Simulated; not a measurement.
A structure of Ta(As,P) alloy cell Ta2AsP (NbAs type start) off equilibrium:

```
CELL_PARAMETERS angstrom
      1.69681    -1.69979    -5.82204
     -6.78725     0.00000     0.00000
      0.00000     6.79909     0.00002
ATOMIC_POSITIONS crystal
  Ta 0.00532 0.25133 0.76169
  Ta 0.00532 0.75133 0.76169
  Ta 0.99472 0.24868 0.23873
  Ta 0.99472 0.74868 0.23873
  Ta 0.49723 0.12431 0.88919
  Ta 0.49723 0.62431 0.88919
  Ta 0.50272 0.12568 0.36116
  Ta 0.50272 0.62568 0.36116
  As 0.16763 0.04191 0.53850
  As 0.16763 0.54191 0.53850
  P  0.16440 0.04110 0.04374
  P  0.16440 0.54110 0.04374
  P  0.66895 0.41724 0.16604
  P  0.66895 0.91724 0.16604
  As 0.66303 0.41576 0.66694
  As 0.66303 0.91576 0.66694
```

The numbers are results of PBE (plane waves to 420 eV, PAW), not measurements. Scalar-relativistic, without spin–orbit coupling; the runs are not spin-polarised. Its k-point mesh 5×5×5, Fermi–Dirac width 0.05 eV.

### Question
What forces act on the atoms (eV/Å, in the order given), and what is the pressure?

### Answer
```csv
atom,Fx,Fy,Fz
Ta1,0.003,-0.159,0.030
Ta2,0.003,-0.159,0.030
Ta3,0.004,0.145,-0.116
Ta4,0.004,0.145,-0.116
Ta5,-0.001,-0.333,-0.026
Ta6,-0.001,-0.333,-0.026
Ta7,-0.002,0.222,0.083
Ta8,-0.002,0.222,0.083
As9,-0.001,0.177,0.054
As10,-0.001,0.177,0.054
P11,-0.002,-0.075,-0.077
P12,-0.002,-0.075,-0.077
P13,-0.001,0.020,0.133
P14,-0.001,0.020,0.133
As15,-0.001,0.002,-0.081
As16,-0.001,0.002,-0.081
```

Pressure: -0.52 GPa.
